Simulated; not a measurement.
Take KNbO₃ (space group P4mm, No. 99; a = 3.993 Å, c = 4.223 Å) as the base.

All numbers come from Kohn–Sham DFT with the PBE functional, run with PAW and 420 eV plane waves, without spin-orbit coupling.

For the base:

| Item | Value |
|---|---|
| Gap between the host's bands | 1.60 eV |
| Gap character | indirect, A → Γ |

The change: 0.135 electrons added to each cell, a density of 2.0×10^21 cm⁻³, with a uniform compensating background at fixed cell and a 300 K Fermi–Dirac width.

Problem. What happens to the Fermi level from band edge?

Solution. The Fermi level relative to the doped band's edge (positive inside the band; to 0.05 eV) is +0.70 eV.

Problem. What does the calculation give for the gap between the host's bands after the change?

Solution. The gap between the host's bands increases by 0.11 eV to 1.71 eV.

Problem. How does this affect the gap character?

Solution. The gap character stays indirect, A → Γ.

Charged cell with a jellium background: band edges are those of the host's band count, energies are not comparable with the neutral cell, and many-body gap narrowing is missing. No phonon test of stability was made. This is not the structure that KNbO3 has at room temperature and ambient pressure.
